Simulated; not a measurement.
# The (210) surface of diamond in its 1x1 cell, relaxed from an ideal cut (the real face may reconstruct), outermost plane spacing 0.40 Å in the ideal cut, from a spin-polarised start

Calculation: PBE (plane waves to 420 eV, PAW).

Slab: 29 atoms, 11.2 Å thick at the start; k 8x7x1, smearing 0.025 eV, dipole-corrected; all atoms relaxed; symmetry of the start imposed; spin-polarised from one start with parallel moments (other orders not tried), no spin-orbit, no U. The starting moment vanished.

```
Quantity                                                                              Result
-------------------------------------------------------------------  -----------------------
surface energy (mean of both faces)                                                5.70 J/m²
surface energy before relaxation                                                   7.41 J/m²
ionisation potential (bulk valence edge below the top vacuum level)                  6.28 eV
electron affinity (the ionisation potential less the bulk band gap)                  2.15 eV
gap of the slab on its k-mesh                                                        1.93 eV
highest filled level below the top vacuum level                                      6.21 eV
energy released by relaxation                                                        3.04 eV
magnetic moment of the cell                                                          0.00 μB
cost                                                                 roughly 40 core-minutes
```
